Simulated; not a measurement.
Terminations of the (110) surface of silicon, measured from the surface 'H on every dangling bond'. Atoms come from or go to: B: alpha boron, Br: ½ Br2(g), C: graphite, Cl: ½ Cl2(g), Ge: germanium, H: ½ H2(g), Si: silicon. ΔE is the energy of forming the row's surface from that one (negative: more stable at these reservoirs); the vacuum level's shift is aligned on the shared bottom. No zero-point or thermal terms. These are constructed structures in small cells; real faces may alloy, dewet or reconstruct in larger ones, and not all known structures of the face are among them. Slabs of about 16 Å, Fermi-Dirac smearing of 0.025 eV. Bottom of the slabs: built like the top, H on every dangling bond, free. Relaxed from the named starts with such symmetry as they have, on meshes of like density; energies extrapolated to zero smearing; spin only where a row says so; no spin-orbit coupling, no U. In the row with no caps and no foreign atom, symmetry keeps the top atoms level; free to buckle, that surface would probably end lower, so its ΔE isn't comparable with those of buckled rows. Brackets mark spin-polarised runs, whose order is one that fits the cell. Where a second, spin-polarised start was run, the lower counts. A dash marks a value that is undefined for that row (no clear gap, or no work function of a gapped slab) or was not read reliably on its mesh.

Level of theory: PBE (plane waves to 420 eV, PAW).

```csv
surface,atoms added per 1x1,ΔE per 1x1 (eV),shift of the vacuum level (eV),work function (eV)
"Ge on all surface atoms, Cl on every dangling bond","+2 Cl, +2 Ge, -2 H, -2 Si",-1.75,1.82,–
"Ge on one of 2 atoms of the third shell, no caps (like top atoms buckled by 0.7 Å)","+1 Ge, -2 H, -1 Si",1.86,0.47,–
"B on one of 2 surface atoms (three bonds, no cap there), Cl on every dangling bond elsewhere","+1 B, +1 Cl, -2 H, -1 Si",___,1.14,–
"C on one of 2 surface atoms, H on every dangling bond","+1 C, -1 Si",___,-0.45,–
"B on one of 2 surface atoms, no caps [spin start, no net moment]","+1 B, -2 H, -1 Si",2.37,0.07,4.44
Br on every dangling bond,"+2 Br, -2 H",-1.49,0.79,–
"Ge on one of 2 atoms of the third shell, H on every dangling bond","+1 Ge, -1 Si",___,0.00,–
"no caps (top atoms kept level by symmetry) [spin, 0.9 μB a cell]",-2 H,___,0.41,4.74
"Ge on one of 2 surface atoms, H on every dangling bond","+1 Ge, -1 Si",0.18,-0.02,–
Cl on every dangling bond,"+2 Cl, -2 H",-2.65,1.21,–
"B on one of 2 surface atoms (three bonds, no cap there), H on every dangling bond elsewhere","+1 B, -1 H, -1 Si",1.52,0.19,–
"B on one of 2 atoms under the surface, no caps (like top atoms buckled by 0.4 Å) [spin start, no net moment]","+1 B, -2 H, -1 Si",2.36,-0.04,4.58
```

**Question.** Complete the blanks.

**Answer.** 
- B on one of 2 surface atoms (three bonds, no cap there), Cl on every dangling bond elsewhere, ΔE per 1x1 (eV): -0.07
- C on one of 2 surface atoms, H on every dangling bond, ΔE per 1x1 (eV): 0.86
- Ge on one of 2 atoms of the third shell, H on every dangling bond, ΔE per 1x1 (eV): 0.07
- no caps (top atoms kept level by symmetry) [spin, 0.9 μB a cell], ΔE per 1x1 (eV): 2.15
